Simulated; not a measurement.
MgI2: band gap against strain

MgI2 (1T layered, P-3m1, 31.307 Å³/atom at rest, c along z) under a strain ε along c (axis z), the other axes held. PBEsol-D3(BJ) in a plane-wave DFT program (PAW, default set), 420 eV, 9×9×5 Γ-centred mesh, Fermi-Dirac smearing 0.05 eV; ions are relaxed within the symmetry of each cell. Gaps are the smallest over the k-mesh and a band path, without spin-orbit coupling; in all rows the valence edge lies at Γ and the conduction edge at about 0.9 Å⁻¹ from Γ.

Here s stands for strain and Eg for gap.

| strain (%) | gap (eV) |
|---|---|
| 0.00 | 3.34 |
| 0.50 | 3.36 |
| 1.00 | 3.39 |
| 1.50 | 3.42 |
| 3.00 | ? |

Fit Eg of the 4 rows that show it with a straight line. Means: s 0.75000, Eg 3.377. About the means, the sum of products is 0.067500 and the sum of squares of s is 1.2500; the slope is their ratio. Least squares gives Eg = 3.337 + 0.0540·s. Residuals (row less fit): 0.003, -0.004, -0.001, 0.002; standard error 0.004 (degrees of freedom: 2). Over these rows the gap moves by 5.4 ± 0.3 eV per unit strain.

### Question
Predict the withheld Eg at s = 3.00 from the fit, and compare with the calculation.

### Answer
Eg = 3.337 + 0.0540 × 3.0 = 3.499 eV. The calculation gives 3.46 eV, 0.039 eV below the prediction (32.5 % of the range of Eg over the table's rows, this one included). The row lies outside the fitted rows, so this is an extrapolation. The fitted rows scatter only by rounding.

One order more, fitted to all 7 runs of the series, follows each within 0.01 eV, so the miss is consistent with a smooth bend, though gaps rounded to 0.01 eV can't rule out a change of the topmost valence band at Γ. Spin-orbit coupling is left out, which can shift this property for MgI2. Rows are the converged runs of the series near zero and its far end; series whose fitted rows scatter by over a few per cent of the range, as at a crossing or softening among them, aren't shown in this form. Most that stay on the fit to the last digits aren't either.
